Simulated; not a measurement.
# Effect of As interstitial (started 1.96 Å from the nearest host atom), symmetric start on BAs

Start from an 8-atom supercell of BAs in the zinc blende structure (space group F-43m, No. 216; a = 4.8094 Å) at its relaxed geometry.

Perturbation: one As atom is added in an open site, starting 1.96 Å from the nearest host atom, atoms relaxed at fixed cell.

All numbers come from an electronic-structure code, PBE, PAW, cutoff 420 eV, spin-orbit coupling left out, earlier PAW set. Γ-centred 5×5×5 mesh, Fermi–Dirac width 0.01 eV.

```csv
quantity,base,changed,shift
pressure,0.0 GPa,34.7 GPa,+34.7 GPa
final site of the added atom,–,3 B at 1.99 Å and 4 As at 2.34–2.64 Å,–
```

Final structure:

```yaml
crystal:
  lattice:
    - [-4.80936, 0.00000, 0.00000]
    - [0.00000, 0.00000, 4.80936]
    - [0.00000, 4.80936, 0.00000]
  atoms:
    - { symbol: As, position: [0.26785, 0.67294, 0.76785] }
    - { symbol: As, position: [0.76961, 0.76961, 0.26961] }
    - { symbol: As, position: [0.67294, 0.26785, 0.76785] }
    - { symbol: As, position: [0.26785, 0.26785, 0.17294] }
    - { symbol: B, position: [0.00282, 0.00282, 0.98361] }
    - { symbol: B, position: [0.48361, 0.00282, 0.50282] }
    - { symbol: B, position: [0.52979, 0.52979, 0.02979] }
    - { symbol: B, position: [0.00282, 0.48361, 0.50282] }
    - { symbol: As, position: [0.08605, 0.08605, 0.58605] }
```

In so small a cell the defect repeats every few ångströms: this is an ordered compound, not a dilute defect. The mesh was chosen for an insulator and is coarse for the gapless case. The defect started on the symmetric site and kept its symmetry, so it may sit on a saddle. Seeded moments were not kept for As interstitial (started 1.96 Å from the nearest host atom). The defect cell is spin-polarised and ends with 0.0 μB.
